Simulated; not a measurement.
## What uniaxial strain ε_xx = −2.21 % does to NbN

The reference is NbN in the rock salt structure (space group Fm-3m, No. 225; a = 4.412 Å; relaxed with 0.1 eV smearing). Axes: x, y, z lie along the cube axes.

Now apply this change: the cell is compressed by 2.21 % along x with no lateral relaxation; the atoms relax in the strained cell.

The values are results of r2SCAN (plane waves to 500 eV, PAW, spin-orbit coupling left out), not measurements. k-mesh 23×23×23 (Γ-centred); smearing 0.1 eV (Fermi–Dirac).

* **Volume per atom**: 10.50 Å³ (base 10.73 Å³)
* **Space group**: I4/mmm (No. 139) (base Fm-3m (No. 225))
* **Shortest interatomic distance**: 2.157 Å (base 2.206 Å)
* **Energy relative to the base (free energy F)**: +12 meV/atom
* **Band gap**: zero (base zero)
* **Stress (xx, yy, zz, yz, xz, xy; compression positive)**: (17.3, 3.3, 3.3, 0.0, 0.0, 0.0) GPa

Relaxations keep the symmetry of their start, so a distortion to a lower symmetry or another phase is not found.

The program is a code for electronic structure.
